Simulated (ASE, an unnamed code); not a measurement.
A thermal frame of WC (hexagonal), cell W48C48, begun in the crystal structure [in the CHGNet run: it stayed crystalline; mean temperature 299 K (target 300 K); density 15.07 g/cm³, volume +4 % from the start crystal's], from MD with the machine-learned potential CHGNet 0.3.0 in ASE at 300 K. Computed with r2SCAN (plane waves, PAW; the unnamed code).

```
Quantity                                           Value
-----------------  -------------------------------------
plane-wave cutoff                                 500 eV
k-points                      one point, (1/4, 1/4, 1/4)
Fermi-Dirac width                               0.086 eV
spin               not polarised; no spin-orbit coupling
```

A check of the k-sampling: on the last frame of the same run a denser mesh moved the PBE forces by 0.047 eV/Å rms, the static pressure by -0.11 GPa and the free energy by -2 meV/atom. CHGNet's forces on these frames are only 0.42 times the DFT ones, so the atoms are displaced more than DFT's own dynamics would at this temperature.

```xyz
96
Lattice="8.8400 0.0000 0.0000 0.0000 10.2077 0.0000 0.0000 0.0000 11.4786" Properties=species:S:1:pos:R:3 pbc="T T T"
W      0.0387    -0.0721    -0.1046
C      0.0860     1.6992     1.3757
W      1.4458     2.6037    -0.1404
C      1.4715     4.2179     1.3781
W      0.1274    -0.0662     2.7921
C     -0.0285     1.5830     4.1557
W      1.4514     2.5367     2.7988
C      1.5418     4.1880     4.2462
W      0.0343    -0.0648     5.6659
C      0.0380     1.6368     7.1870
W      1.4493     2.4709     5.6801
C      1.5015     4.2105     6.9892
W     -0.0800    -0.1461     8.5233
C     -0.0289     1.6987     9.9011
W      1.4917     2.4527     8.6049
C      1.5059     4.2413     9.8823
W     -0.0484     5.1210    -0.1356
C      0.0391     6.8008     1.3514
W      1.5122     7.6571    -0.1175
C      1.4685     9.4496     1.2759
W     -0.1217     4.9085     2.9902
C      0.0529     6.8532     4.1872
W      1.4246     7.5716     2.7225
C      1.5490     9.2189     4.1756
W      0.0547     5.0452     5.5938
C      0.0457     6.7976     7.0914
W      1.5588     7.6311     5.7135
C      1.5707     9.3318     7.0209
W     -0.0017     5.0297     8.5024
C      0.0301     6.7191     9.9859
W      1.4990     7.5764     8.4780
C      1.4460     9.1717     9.9157
W      2.8866    -0.0466    -0.1612
C      2.9142     1.7203     1.3227
W      4.4394     2.5588    -0.0592
C      4.3842     4.1436     1.2372
W      2.9416    -0.1503     2.7698
C      2.9660     1.6554     4.2743
W      4.3740     2.3860     2.7419
C      4.5401     4.0755     4.1709
W      3.0721    -0.1027     5.6603
C      3.0053     1.5973     7.0870
W      4.3955     2.4925     5.7517
C      4.5166     4.1955     7.1265
W      2.8333    -0.2483     8.5183
C      2.8590     1.7001    10.0027
W      4.3685     2.5055     8.5840
C      4.3210     4.1347     9.9482
W      2.9510     5.0533    -0.1150
C      2.8909     6.7925     1.4101
W      4.3533     7.6230     0.0796
C      4.5487     9.2318     1.4116
W      2.9314     5.0940     2.7580
C      2.9235     6.7111     4.2183
W      4.4902     7.5522     2.7490
C      4.5133     9.3123     4.1943
W      3.0175     4.9392     5.6627
C      3.0645     6.6948     7.0976
W      4.4309     7.5751     5.6181
C      4.4908     9.2420     7.0955
W      2.9718     5.0814     8.5104
C      2.9142     6.7134    10.0142
W      4.3119     7.5844     8.6606
C      4.3779     9.3075    10.0681
W      5.9063    -0.1106    -0.0603
C      5.9797     1.6338     1.2977
W      7.4202     2.5308    -0.0586
C      7.3094     4.2462     1.3523
W      5.9561    -0.0901     2.8300
C      5.9884     1.5504     4.2310
W      7.3618     2.4324     2.8042
C      7.2972     4.0942     4.3057
W      5.9391    -0.1019     5.7156
C      5.8967     1.6148     7.1807
W      7.2991     2.3700     5.7468
C      7.3725     4.1916     7.1061
W      5.9716    -0.0068     8.5055
C      5.8759     1.6215    10.0048
W      7.3101     2.4631     8.5373
C      7.4158     4.2105     9.8748
W      5.9479     5.0468    -0.1511
C      5.9057     6.6851     1.2930
W      7.3442     7.5861    -0.0379
C      7.4878     9.2074     1.4685
W      5.8111     5.0656     2.7619
C      5.8771     6.7668     4.1714
W      7.3840     7.4844     2.7998
C      7.3474     9.2028     4.3032
W      5.9325     5.0067     5.6227
C      5.9525     6.6806     7.0788
W      7.3353     7.5471     5.6828
C      7.3874     9.2254     7.1235
W      5.9824     4.8968     8.5152
C      5.7918     6.6800    10.0163
W      7.2850     7.5639     8.5243
C      7.2720     9.3305     9.9772
```

Problem. Give the forces on atoms 2, 16, 21, 22, 24, 27, 35, 48, 50, 54, 55, 60, 65, 66, 78, 81 (eV/Å), the static pressure (no kinetic part).

Solution. 
```tsv
atom	Fx Fy Fz
C2	-0.971 -0.526 -0.643
C16	-0.723 -0.163 0.814
W21	2.339 2.663 -5.605
C22	-0.589 -1.948 1.238
C24	-0.272 0.807 0.736
W27	-1.322 -1.421 -2.559
W35	-0.891 -2.726 -1.083
C48	1.627 1.005 0.123
C50	0.698 -0.740 -0.950
C54	0.597 0.168 0.146
W55	-1.793 0.812 2.159
C60	-0.646 0.051 0.544
W65	0.042 1.412 0.164
C66	-0.860 -0.350 0.943
C78	0.117 0.360 -0.120
W81	-2.006 -0.593 1.645
```
* **static pressure (no kinetic part)**: -9.32 GPa
